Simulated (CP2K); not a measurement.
Short convergence ladders for the (110) slab of Na (cut from a parent of space group no. 229; 2 atoms in the cell)

```
CELL_PARAMETERS angstrom
      3.70771     0.00000     0.00000
     -4.94362     3.49567     0.00000
      0.00000     0.00000    17.02728
ATOMIC_POSITIONS crystal
  Na 0.00000 0.50000 0.41110
  Na 0.00000 0.00000 0.58889
```

Base method: PBE, GPW, DZVP-MOLOPT-SR-GTH basis, GTH-PBE potentials (GTH_POTENTIALS) (CP2K).

Base settings: CUTOFF = 950 Ry; REL_CUTOFF = 40 Ry; SMEAR/METHOD = FERMI_DIRAC; ELECTRONIC_TEMPERATURE = 1160.45 K; KPOINTS/SCHEME = MONKHORST-PACK 7 7 1; XC_FUNCTIONAL = PBE; Na/BASIS_SET = DZVP-MOLOPT-SR-GTH; Na/POTENTIAL = GTH-PBE-q9; METHOD = GPW; EPS_DEFAULT = 1e-11.

Core times come from one kind of shared machine, to one figure; runs under 30 s give none.

**The k-point mesh**

Moved along: GAMMA_CENTERED (switched on for the 8 8 1 mesh).

Only quantities that move along the ladder and can be compared are tabulated.

```tsv
KPOINTS/SCHEME	free energy less the last step's (meV/atom)	largest difference of a force vector from the last step's (eV/Å)
MONKHORST-PACK 3 3 1	-39.26	0.112
MONKHORST-PACK 5 5 1	-22.65	0.007
MONKHORST-PACK 7 7 1	-1.50	0.009
MONKHORST-PACK 8 8 1	-0.61	0.016
MONKHORST-PACK 11 11 1	-0.05	0.007
MONKHORST-PACK 15 15 1	-0.15	0.004
MONKHORST-PACK 39 39 1	0.00	0.000
```

Coarsest KPOINTS/SCHEME that holds the free energy within 0.5 meV/atom of the last step, with all finer ones: MONKHORST-PACK 11 11 1; the step before is off by 0.61 meV/atom.

Coarsest KPOINTS/SCHEME that holds the forces within 0.02 eV/Å of the last step, with all finer ones: MONKHORST-PACK 5 5 1; the step before is off by 0.11 eV/Å.

**The vacuum**

The mesh stays at the base's, so the ladder's end is converged at best in this setting alone.

Only quantities that move along the ladder and can be compared are tabulated; forces are left out, as grid noise moves with the cell. The free energies carry such noise too, and the mesh has a single k-point along the normal, which is too few where slabs interact across a thin vacuum. The hump at 5 to 7 Å may thus be numerical. At 3 Å the gap is about the spacing of the layers, so that step is practically bulk Na.

| vacuum between outermost atoms (Å) | free energy less the last step's (meV/atom) |
|---|---|
| 3.0 | -223.52 |
| 4.0 | -39.93 |
| 5.0 | 27.64 |
| 6.0 | 29.64 |
| 7.0 | 12.41 |
| 10.0 | -2.74 |
| 14.0 | 0.00 |

Smallest vacuum between outermost atoms (Å) that holds the free energy within 5 meV/atom: not settled: the last two steps still differ by 2.7 meV/atom, over half the tolerance, so the ladder does not show it.

**The cutoff of the density grid**

The mesh stays at the base's, so the ladder's end is converged at best in this setting alone.

Only quantities that move along the ladder and can be compared are tabulated.

```csv
CUTOFF,free energy less the last step's (meV/atom),largest difference of a force vector from the last step's (eV/Å),core time / last (rough)
480 Ry,-46.78,1.120,–
570 Ry,-35.86,0.610,0.4
660 Ry,-27.13,0.005,0.4
950 Ry,2.56,0.226,0.9
1140 Ry,0.00,0.000,1
```

Coarsest CUTOFF that holds the forces within 0.02 eV/Å: not settled: the last two steps still differ by 0.23 eV/Å, over half the tolerance, so the ladder does not show it.

Coarsest CUTOFF that holds the free energy within 5 meV/atom: not settled: the last two steps still differ by 2.6 meV/atom, over half the tolerance, so the ladder does not show it.

On the base run: the starting cell has typed, rounded lattice constants, without a prior relaxation at this level. The slab is cut from that crystal, and its faces are unrelaxed. Its lattice was rescaled by up to half a per cent. Values carry the incompleteness of an atom-centred basis.

Left out of this page: 2 runs of the series stopped by limits of time or memory; 1 run of the series outside the window shown, repeating another row's setting, or not comparable.
